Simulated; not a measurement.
## A computed series for KTaO3: point defects

Start from a 20-atom supercell of KTaO$_{3}$ in the cubic perovskite structure (space group Pm-3m, No. 221; a = 3.984 Å) at its relaxed geometry.

One neutral defect a cell, atoms relaxed at fixed cell.

Level of theory: PBEsol, PAW, 420 eV (no spin-orbit coupling), earlier PAW set.

| case | pressure | total moment of the cell | gap of the supercell | largest displacement of a host atom from its site in the perfect cell |
|---|---|---|---|---|
| perfect supercell | 0.0 GPa | – | 2.15 eV | – |
| Ta on a K site (antisite), symmetric start | -1.4 GPa | 2.9 μB | zero | 0.07 Å |
| O on a K site (antisite) | -0.3 GPa | 3.0 μB | 0.88 eV | 0.09 Å |
| Li interstitial (started 1.73 Å from the nearest host atom) | … | 0.0 μB | zero | … |

Q: Some entries are withheld; estimate them.

A: 
- Li interstitial (started 1.73 Å from the nearest host atom), pressure: 4.1 GPa
- Li interstitial (started 1.73 Å from the nearest host atom), largest displacement of a host atom from its site in the perfect cell: 0.28 Å

The magnetic state is the one reached from the starting moments; the real material's order can differ, and small cells can't hold many antiferromagnetic ones. The cell is small, so the values are those of an ordered compound at a high defect concentration; dilute-limit values will differ. The mesh was chosen for an insulator and is coarse for the gapless case. Defects with a symmetric start kept the site's symmetry and may sit on a saddle; the others started slightly shaken. Spin-orbit coupling, missing from the scalar runs, can matter with Ta. Starting moments died away, wholly or in part, for Li interstitial (started 1.73 Å from the nearest host atom); another magnetic solution may exist. No Hubbard U is applied, and correlation can decide whether such a compound is a metal.
